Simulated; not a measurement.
A structure of Zr-slab on WSe2 (a run towards one local minimum of the spacing) (WSe2 trigonal-prismatic (1H); layers strained to one cell) off equilibrium:

```yaml
crystal:
  lattice:
    - [5.69061, 0.00000, 0.00000]
    - [-2.84531, 4.92822, 0.00000]
    - [0.00000, 0.00000, 31.94000]
  atoms:
    - { symbol: Se, position: [0.33333, 0.00000, 0.28178] }
    - { symbol: Se, position: [0.66667, 0.66667, 0.28178] }
    - { symbol: Se, position: [0.00000, 0.33333, 0.28178] }
    - { symbol: W, position: [0.33333, 0.33333, 0.33438] }
    - { symbol: W, position: [0.66667, 0.00000, 0.33438] }
    - { symbol: W, position: [0.00000, 0.66667, 0.33438] }
    - { symbol: Se, position: [0.33333, 0.00000, 0.38698] }
    - { symbol: Se, position: [0.66667, 0.66667, 0.38698] }
    - { symbol: Se, position: [0.00000, 0.33333, 0.38698] }
    - { symbol: Zr, position: [0.66667, 0.33333, 0.47777] }
    - { symbol: Zr, position: [0.00000, 0.00000, 0.47777] }
    - { symbol: Zr, position: [0.33333, 0.66667, 0.47777] }
    - { symbol: Zr, position: [0.66667, 0.00000, 0.55792] }
    - { symbol: Zr, position: [0.00000, 0.66667, 0.55792] }
    - { symbol: Zr, position: [0.33333, 0.33333, 0.55792] }
    - { symbol: Zr, position: [0.66667, 0.33333, 0.63807] }
    - { symbol: Zr, position: [0.00000, 0.00000, 0.63807] }
    - { symbol: Zr, position: [0.33333, 0.66667, 0.63807] }
    - { symbol: Zr, position: [0.66667, 0.00000, 0.71822] }
    - { symbol: Zr, position: [0.00000, 0.66667, 0.71822] }
    - { symbol: Zr, position: [0.33333, 0.33333, 0.71822] }
```

Level of theory: PBE+D3(BJ) (plane waves to 420 eV, PAW). Scalar-relativistic, without spin–orbit coupling. Its k-point mesh 9×9×1, Fermi–Dirac width 0.05 eV. A dipole correction is on.

### Question
What forces act on the atoms (eV/Å, in the order given)?

### Answer
```
atom     Fx     Fy      Fz
----  -----  -----  ------
Se1   0.000  0.000  -0.091
Se2   0.000  0.000  -0.091
Se3   0.000  0.000  -0.091
W4    0.000  0.000  -0.494
W5    0.000  0.000  -0.494
W6    0.000  0.000  -0.494
Se7   0.000  0.000   0.913
Se8   0.000  0.000   0.913
Se9   0.000  0.000   0.913
Zr10  0.000  0.000   0.248
Zr11  0.000  0.000   0.248
Zr12  0.000  0.000   0.248
Zr13  0.000  0.000  -0.507
Zr14  0.000  0.000  -0.507
Zr15  0.000  0.000  -0.507
Zr16  0.000  0.000   0.596
Zr17  0.000  0.000   0.596
Zr18  0.000  0.000   0.596
Zr19  0.000  0.000  -0.666
Zr20  0.000  0.000  -0.666
Zr21  0.000  0.000  -0.666
```
